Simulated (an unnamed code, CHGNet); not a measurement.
# Ladder of methods for the formation enthalpy of AlB2-type MgB2

Reference value: -0.318 eV/atom (measured, 298 K, copied from a table, unchecked, not corrected to a static lattice; as tabulated in Wang et al. (2021), doi:10.1038/s41598-021-94550-5).

Problem. What do CHGNet-r²SCAN, LDA, PBE, PBE-D4, rVV10, r²SCAN, HSE06 give, and how far is each from the reference?

Solution. 
```json
[
 {"level (code)": "CHGNet-r²SCAN (CHGNet)", "value (eV/atom)": "-0.191", "difference (eV/atom)": "+0.127"},
 {"level (code)": "LDA (unnamed code)", "value (eV/atom)": "-0.150", "difference (eV/atom)": "+0.168"},
 {"level (code)": "PBE (unnamed code)", "value (eV/atom)": "-0.131", "difference (eV/atom)": "+0.187"},
 {"level (code)": "PBE-D4 (unnamed code)", "value (eV/atom)": "-0.174", "difference (eV/atom)": "+0.144"},
 {"level (code)": "rVV10 (unnamed code)", "value (eV/atom)": "-0.110", "difference (eV/atom)": "+0.208"},
 {"level (code)": "r²SCAN (unnamed code)", "value (eV/atom)": "-0.182", "difference (eV/atom)": "+0.136"},
 {"level (code)": "HSE06 (unnamed code)", "value (eV/atom)": "-0.126", "difference (eV/atom)": "+0.192"}
]
```

Leaving aside CHGNet-r²SCAN, which can be fitted to such values or carry a doubt: Nearest, and alike: r²SCAN (+0.136 eV/atom), PBE-D4 (+0.144 eV/atom). Farthest off: rVV10 (+0.208 eV/atom), HSE06 (+0.192 eV/atom). Every level differs from the reference by more than 0.1 eV/atom. So large a gap, on the same side for such different levels, makes the tabulated value itself doubtful, so this order is no ranking by accuracy. All 6 levels lie above the reference.

The reference has no zero-point or thermal correction, while the calculations are for a static lattice, so the differences are not the levels' errors alone.  CHGNet-r²SCAN, LDA, PBE, PBE-D4, rVV10, r²SCAN, HSE06: an element's reference phase differs from the standard state of thermochemical tables. PBE-D4: an interatomic distance in the relaxed geometry lies near a switch of the dispersion term, which can move the cell. HSE06: hybrids on metals are sensitive to the k mesh and can open a false gap. Each level is taken at its own relaxed cells, except that HSE06's boron reference (α-B) is a single-point run at a fixed cell. The unnamed code's density-functional and Hartree–Fock values are scalar-relativistic unless marked +SOC, with PAW data made under PBE.

Machine-learned potentials (CHGNet-r²SCAN) are trained on DFT data, which may include these solids.

Differences are worked out from the printed values.

The unnamed code is an electronic-structure program.
